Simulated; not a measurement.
The parent structure is a 20-atom supercell of ZnSnO3 (space group R3c, No. 161; a = 5.278 Å, c = 14.010 Å (hexagonal axes)) at its relaxed geometry.

The values are results of PBEsol, PAW, 420 eV (scalar-relativistic without spin-orbit coupling), not measurements.

Base values:

The pressure comes out as 0.0 GPa and the gap of the supercell is 1.25 eV.

It is then changed as follows: a neutral Sn interstitial (started 1.83 Å from the nearest host atom), atoms relaxed at fixed cell, starting from a slightly rattled geometry.

Problem. What does the calculation give for the largest displacement of a host atom from its site in the perfect cell, pressure, total moment of the cell, gap of the supercell and final site of the added atom after the change?

Solution. The largest displacement of a host atom from its site in the perfect cell comes out as 0.98 Å; the pressure goes from zero to 25.5 GPa; the total moment of the cell amounts to 0.0 μB; the gap of the supercell shrinks by 0.174 eV, from 1.25 eV to 1.07 eV; the final site of the added atom amounts to 5 O at 2.09–2.28 Å.

The host is a closed-shell, non-magnetic oxide; other spin states of the defect were not ruled out. The cell is small, so the values are those of an ordered compound at a high defect concentration; dilute-limit values will differ. Seeded moments were not kept for Sn interstitial (started 1.83 Å from the nearest host atom). The defect cell is spin-polarised and ends with 0.0 μB.
